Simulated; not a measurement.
# metastable alpha Ga2O3: the defect V_O

The numbers are results of PBE, PAW (plane waves to 420 eV), not measurements. A 2×2×1 supercell of 120 sites was used; the energies come from a 2×2×2 Γ-centred sampling of its zone. Site at the start: the O site. Energies of charged states are corrected for periodic images (point charge plus alignment at distant sites). Dielectric constants: PBE linear response of the host. Host gap at this level: 2.40 eV. These values are not converged in cell size to better than tenths of an eV. PBE underestimates the host's gap, which shifts levels and can delocalise carriers. Spin–orbit coupling is left out. Each state is the lowest found from its start.

Formation energies E_f are given with the Fermi level at the valence-band maximum. Chemical conditions: Ga-rich (Δμ(O) = -2.99 eV; only phases computed here count, gases as isolated molecules at 0 K); O-rich (Δμ(O) = 0.00 eV; only phases computed here count, gases as isolated molecules at 0 K). Reference phases: O: O2 molecule in a box.

Charges from +2 to −1 were run; one beyond them could lie lower near a band edge.

```csv
charge,moment (μB),point group,largest move off a lattice site (Å),image correction with alignment (eV),"E_f, Ga-rich (eV)","E_f, O-rich (eV)"
+2,not spin-polarised,C2,0.32,0.29,-2.79,0.20
+1*,fractional,–,0.15,–,–,–
0,not spin-polarised,–,0.33,0.00,1.51,4.49
−1*,quenched,C2,0.34,–,–,–
```

* At this level the carrier isn't localised at the defect: at charge +1 electrons occupy the conduction band; at charge −1 electrons occupy the conduction band. Such a state is shallow or no state of the defect, and this cell gives it no level.

Point groups are those of the whole cell at tolerances of 0.03 and 0.1 Å ("near" where only the looser one holds); none is given for unsettled states.

Starting moments that weren't kept: charge −1 began with 1 μB and ended with 0.0.

Flagged in the runs: a host whose relaxation on this sampling wasn't shown to rest.

All states together cost about 9 core-hours (a rough figure).
